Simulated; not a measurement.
Consider Al-vacancy pair (Al on one host W site, one W site vacant) in bcc W, neutral cell. The step: a nearby W atom hops onto the vacant site (Al-vacancy distance between ideal sites 2.76 → 3.18 Å); the atom moves 2.72 Å along (0.50, 0.50, -0.49) of the unit cell; the moving atom starts with neighbours Al at 3.08, Al at 3.29 (the periodic image of the same Al, as the cell is only 6.37 Å thick); 2 W at 2.75, W at 2.76, 4 W at 2.77, 2 W at 3.16, 2 W at 3.19 Å and ends with Al at 2.77; 2 W at 2.73, W at 2.74, 2 W at 2.75, W at 2.77, W at 3.12, 2 W at 3.18, 2 W at 3.19, W at 3.25 Å. DFT values are from the program (plane-wave PAW, 420 eV unless said) in a cell of 36 host sites, spin-restricted, static, with no finite-size correction. Forms of the defect that were not tried may lie lower. For the PBE band: the saddle point's order was not checked, and it lies on a symmetry element of the cell, where a band can be held.

```json
[
 {"Level": "CHGNet universal potential (has no charge state), its own band", "Forward barrier (eV)": "0.82", "Cost of the band or of the saddle's single point": "-"},
 {"Level": "PBE, a 2×2×3 k-point mesh shifted by half a step, band relaxed", "Forward barrier (eV)": "1.87", "Cost of the band or of the saddle's single point": "roughly 100 core-minutes"},
 {"Level": "PBE, a 3×3×5 k-point mesh shifted by half a step, same geometries", "Forward barrier (eV)": "1.98", "Cost of the band or of the saddle's single point": "very roughly 9 core-minutes"},
 {"Level": "r2SCAN at 500 eV, a 2×2×3 k-point mesh shifted by half a step, same geometries", "Forward barrier (eV)": "___", "Cost of the band or of the saddle's single point": "around 6 core-minutes (rough)"}
]
```

Q: What belongs in the gaps?

A: 
- r2SCAN at 500 eV, a 2×2×3 k-point mesh shifted by half a step, same geometries, Forward barrier (eV): 2.09

The program is a first-principles code.
